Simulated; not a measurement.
Subject: the surface energy of the Au(111) slab, the mean of its two faces. Reaction: 7 Au (fcc) → cell A.

Cell A: a slab of Au (fcc, Fm-3m) cut along (111), 7 atoms, hexagonal cell of 2.94 Å (7.5 Å²), symmetry P-3m1 within 0.02 Å, 14.4 Å thick under 16 Å of vacuum, in-plane vectors held at the crystal's; planes from bottom to top: Au × 7; all atoms within 0.5 Å of the crystal's sites, in a cell too small to show a reconstruction; spin state with PBE: run without spin, k-point mesh 18×18×1.
```
CELL_PARAMETERS angstrom
      2.94022     0.00000     0.00000
      1.47011     2.54630     0.00000
      0.00000     0.00000    30.40407
ATOMIC_POSITIONS crystal
  Au 0.00000 0.00000 0.26325
  Au 0.33333 0.33333 0.34294
  Au 0.66667 0.66667 0.42137
  Au 0.00000 0.00000 0.50000
  Au 0.33333 0.33333 0.57863
  Au 0.66667 0.66667 0.65706
  Au 0.00000 0.00000 0.73675
```

Reference: Au (fcc, Fm-3m), 1 atom in the cell, the relaxed perfect crystal repeated, atoms not moved again, k-point mesh 18×18×19 on the run's own vectors.

Plane-wave PAW calculations with the program, its default PAW set, cutoff 420 eV, 500 eV for r2SCAN. The structures are at rest with PBE, within the held lattices; other levels are single points on them. Neutral cells; Fermi-Dirac smearing of at most 0.10 eV in the solids, energies taken to zero width. The lattices are those relaxed with PBE, so at other levels the solids can be strained, which adds to the spread. A dispersion term (D3(BJ), or D4 for r2SCAN) was computed beside these levels and is taken off wherever the name lacks it. No zero-point or thermal terms. No structure search was made; lower ones may exist. The runs are scalar-relativistic, without spin-orbit coupling. Values are for these cell sizes.

**Question.** What is the computed value (r2SCAN)?

**Answer.** 0.93 J/m², for 7 Au (fcc) → cell A.

**Question.** How does the value move when a dispersion term is added, and with the functional beside it?

**Answer.** 
```json
[
 {"Functional": "PBE+D3(BJ)", "value (J/m²)": "1.39", "less r2SCAN": "0.46"},
 {"Functional": "r2SCAN+D4", "value (J/m²)": "1.17", "less r2SCAN": "0.24"}
]
```

The levels shown span 0.46 J/m², from r2SCAN (0.93) to PBE+D3(BJ) (1.39). These two differ in dispersion as well as in functional, so the span isn't the functional's alone.
